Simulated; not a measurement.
## How the band gap of GaS (P6₃/mmc, No. 194, 8 atoms in the cell; start mp-556742) moves with the method

No measured value is used here. In this layered cell the Ga atoms of neighbouring layers lie above one another. It is not the stacking of ambient β-GaS, which has the same space group but Ga above S.

```tsv
level (code)	value (eV)	cell (Å³/atom)
LDA	1.34	20.50
PBE	2.03	25.42
PBE-D4	1.44	21.06
HSE06	2.70	22.23
PBE0	3.40	22.23
```

Computed values are for a static lattice. Levels without +SOC have no spin–orbit coupling; where heavier elements are present it shifts gaps, mostly down, and can invert bands.  LDA, PBE, PBE-D4, HSE06, PBE0: the gap is read on the k mesh or supercell of the run alone and can be too large. LDA, PBE, PBE-D4: the relaxation could not lower the start's symmetry, so the cell can be a saddle point above a distorted one. Values are at the level's own relaxed cell; HSE06 at the PBEsol cell; PBE0 at the PBEsol cell. K meshes differ between the levels. The program's density-functional and Hartree–Fock values are scalar-relativistic unless marked +SOC, with PAW data made under PBE.

A start named mp-… is a Materials Project structure, which need not be a measured phase.

The program is a quantum-chemistry and plane-wave code.
